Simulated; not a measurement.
AlAs in the zinc blende type, held in plane at the (001) lattices named and relaxed along the normal. Left out are strains over 5 % and unequal in-plane strains.

Levels used, each named beside its values: PBE (plane waves to 420 eV, PAW); PBE with spin-orbit coupling (plane waves to 420 eV, PAW); HSE06 (plane waves to 420 eV, PAW); HSE06 with spin-orbit coupling (plane waves to 420 eV, PAW). Geometries and values that name no level are of the first. Values not marked SOC have no spin–orbit coupling; PBE gaps are too small against experiment. HSE06 ran on meshes of its own (5×5×4, 4×4×3); its edges and gaps are taken over the mesh and over extra points off it, mostly where PBE has its edges.

```csv
in-plane lattice of,in-plane strain (%),strain along the normal (%)
Si,-4.490,4.05
GaP,-3.870,3.51
AlP,-3.840,3.46
AlAs -3 %,-2.990,2.71
Ge -2 %,-1.350,1.23
AlAs -1 %,-0.9900,0.90
GaAs,0.3300,-0.33
Ge,0.6600,-0.64
AlAs +1 %,1.010,withheld
AlAs +2 %,2.010,-1.93
AlAs +3 %,3.010,-2.94
InP,4.050,-4.01
```

Fit y = a + b x to the rows shown by least squares, with x the second column and y the third, and predict the withheld row.

The fit gives a = -0.090 and b = -0.937, with a root-mean-square miss of 0.062 on the rows shown. At x = 1.010 it predicts -1.04; the run gives -0.97, a miss of -0.07.
